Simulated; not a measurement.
# Point defect Sn on the Bi site in Bi2Se3

Level of theory: PBE-D3(BJ), PAW (plane waves to 420 eV). A supercell of 135 sites (3×3×1 repeats of a cell of 15 atoms) was used; the energies come from a 2×2×1 Γ-centred sampling of its zone. Site at the start: the Bi site. Finite-size and sampling errors can reach tenths of an eV here. PBE closes or nearly closes this host's gap, so even the neutral cell can hold carriers in host bands. Spin–orbit coupling is left out, which matters for these heavy elements. Each state is the lowest found from its start.

Formation energies E_f are those of the neutral cell. Chemical conditions: Bi-rich (Δμ(Bi) = 0.00 eV, Δμ(Sn) = -0.25 eV, bounded by orthorhombic SnSe; only phases computed here count, gases as isolated molecules at 0 K); Se-rich (Δμ(Bi) = -1.00 eV, Δμ(Sn) = -0.92 eV, bounded by orthorhombic SnSe; only phases computed here count, gases as isolated molecules at 0 K). Reference phases: Bi: rhombohedral Bi, Sn: beta tin.

```
charge         moment (μB)  point group  largest move off a lattice site (Å)  E_f, Bi-rich (eV)  E_f, Se-rich (eV)
------  ------------------  -----------  -----------------------------------  -----------------  -----------------
+1      not spin-polarised          C3v                                 0.17                  –                  –
0†              fractional            –                                 0.06               0.55               0.21
−1      not spin-polarised          C3v                                 0.04                  –                  –
```

† Not settled in this cell, so no level is given: charge 0: fractional moment, a level filled in part.

Point groups are those of the whole cell at tolerances of 0.03 and 0.1 Å ("near" where only the looser one holds); none is given for unsettled states.

Starting moments that weren't kept: charge 0 began with 1 μB and ended with 0.5.

All states together cost very roughly 22 core-hours.
